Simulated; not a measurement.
**(Ga,In)(As,Sb) alloys, zinc blende start, 16-atom cells**

Cells and atoms relaxed. Order is of the mixed sites (0 random, negative unlike neighbours favoured), given for the Ga/In sublattice alone. Sheared cells and those that changed their type are left out. Enthalpies are against the four binary end members in the zinc blende type, each weighted by the product of its two site fractions.

All values below come from PBE (plane waves to 420 eV, PAW). Scalar-relativistic, without spin–orbit coupling; with elements this heavy it can move edges by tenths of an eV. Gaps are read on a 4×4×4 k-mesh, so the smallest may close between its points.

| site fractions | space group | order in the first shell | volume (Å³/atom) | mixing enthalpy (meV a site of the first mixed sublattice) | PBE gap (eV) |
|---|---|---|---|---|---|
| (1) Ga 0.125, In 0.875, As 0.500, Sb 0.500 | P1 | -0.14 | 32.21 | 65 | 0.03 |
| (2) Ga 0.375, In 0.625, As 0.500, Sb 0.500 | P1 | -0.07 | 30.69 | 96 | 0.09 |
| (3) Ga 0.375, In 0.625, As 0.625, Sb 0.375 | P1 | -0.07 | 29.80 | 65 | 0.03 |
| (4) Ga 0.500, In 0.500, As 0.500, Sb 0.500 | Cc | -0.17 | … | 137 | 0.00 |
| (5) Ga 0.750, In 0.250, As 0.625, Sb 0.375 | Cm | -0.11 | … | 140 | 0.02 |
| (6) Ga 0.750, In 0.250, As 0.625, Sb 0.375 | P1 | -0.11 | 27.57 | 96 | 0.11 |
| (7) Ga 0.750, In 0.250, As 0.625, Sb 0.375 | Cm | -0.33 | 27.51 | 87 | 0.12 |
| (8) Ga 0.750, In 0.250, As 0.625, Sb 0.375 | Cm | -0.33 | 27.53 | 91 | 0.07 |

Task: Complete the blanks.

Result: 
- (4) Ga 0.500, In 0.500, As 0.500, Sb 0.500, volume (Å³/atom): 29.96
- (5) Ga 0.750, In 0.250, As 0.625, Sb 0.375, volume (Å³/atom): 27.64
